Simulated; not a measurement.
Take ZnCu₂SnSe₄ (space group I-4, No. 82; a = 5.764 Å, c = 11.526 Å) as the base.

(Cell as relaxed with PBE.)

Levels (PAW, earlier PAW set): PBE (420 eV, spin-orbit coupling left out); r2SCAN (500 eV, spin-orbit coupling left out).

Each level relaxes its own structure.

```json
[
 {"base": "volume per atom", "PBE": "23.93 Å³", "r2SCAN": "23.10 Å³"},
 {"base": "lattice parameter a", "PBE": "5.764 Å", "r2SCAN": "5.699 Å"}
]
```

One thing is altered: Be takes the place of Sn on all its sites, then cell and atoms are relaxed.

```
quantity                 PBE   r2SCAN
-------------------  -------  -------
lattice parameter a  5.493 Å  5.448 Å
c/a ratio              1.984    1.979
```

PBE's lattice parameter a lies 0.045 Å above r2SCAN's (0.8 %); PBE's c/a ratio lies 0.005 above r2SCAN's. Neither level is exact; r2SCAN is the comparison here, not a measurement.

No phonon test of stability was made. As relaxed here, BeZnCu2Se4 is a hypothetical phase, not in the database extracts checked. All final runs are without spin polarisation.
